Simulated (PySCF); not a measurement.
PySCF 2.14.0, BP86/def2-svp, df: Hf(O)(OMe)(Cp) (C[O][Hf+]=[O].c1cc[cH-]c1), 17 atoms. The geometry is a generated start, not checked to be a minimum at this level.

```json
{
  "task": "energy",
  "method": "bp86",
  "basis": "def2-svp",
  "two_electron_scheme": "density fitting",
  "mol.max_memory": "3000 MB",
  "mf.max_cycle": "100",
  "mf.conv_tol": "1e-09 (default)",
  "mf.grids.level": "3 (default)",
  "effective_core_potentials": "those of the basis set, past Kr",
  "basis_functions": "184",
  "grid_points": "215128"
}
```

```xyz
17

Hf    -0.4272    -0.1603     0.4411
O     -1.2946    -0.3757     1.9335
O     -1.0469    -1.4796    -0.7053
C     -2.0102    -2.4379    -0.3216
H     -2.3946    -2.2097     0.6832
H     -2.8385    -2.4334    -1.0430
H     -1.5583    -3.4388    -0.3252
C      0.3380     2.1032     0.1984
C      0.5426     1.5020    -1.0739
C      1.5171     0.4967    -0.9307
C      1.9103     0.4466     0.4294
C      1.2014     1.4646     1.1229
H     -0.2082     3.0199     0.3838
H      0.1537     1.8725    -2.0126
H      1.9691    -0.0605    -1.7381
H      2.7686    -0.0891     0.8160
H      1.3777     1.7793     2.1420
```

Charge 0 and multiplicity 1 are set for this test and not shown to be the ground state.

With the defaults (mf.DIIS = CDIIS, mf.diis_space = 8, mf.diis = true, mf.damp = 0, mf.diis_start_cycle = 1, mf.init_guess = minao, mf.level_shift = 0) it converges in 17 Fock builds. One run each on 2 threads, 1 BLAS thread, with these changes:
- mf.diis = false
- mf.diis = false, mf.damp = 0.7, mf.diis_start_cycle = 999
- mf.diis_space = 12
- mf.DIIS = EDIIS
- mf.init_guess = huckel
- mf.damp = 0.7, mf.diis_start_cycle = 8
- mf.diis_space = 3
- mf.init_guess = mod_huckel
- mf.level_shift = 0.3 Hartree

Name the settings that don't reach the solution of the defaults.

No convergence: mf.DIIS = EDIIS; mf.diis_space = 3; mf.diis = false (the run ends without SCF convergence in 100 cycles). The rest reach the solution of the defaults.

```
setting                                                    Fock builds             end
---------------------------------------------------------  -----------  --------------
the defaults                                                        17   same solution
mf.diis_space = 12                                                  17   same solution
mf.damp = 0.7, mf.diis_start_cycle = 8                              17   same solution
mf.init_guess = mod_huckel                                          20   same solution
mf.init_guess = huckel                                              20   same solution
mf.diis = false, mf.damp = 0.7, mf.diis_start_cycle = 999           28   same solution
mf.level_shift = 0.3 Hartree                                        28   same solution
mf.DIIS = EDIIS                                                    101  no convergence
mf.diis_space = 3                                                  101  no convergence
mf.diis = false                                                    101  no convergence
```
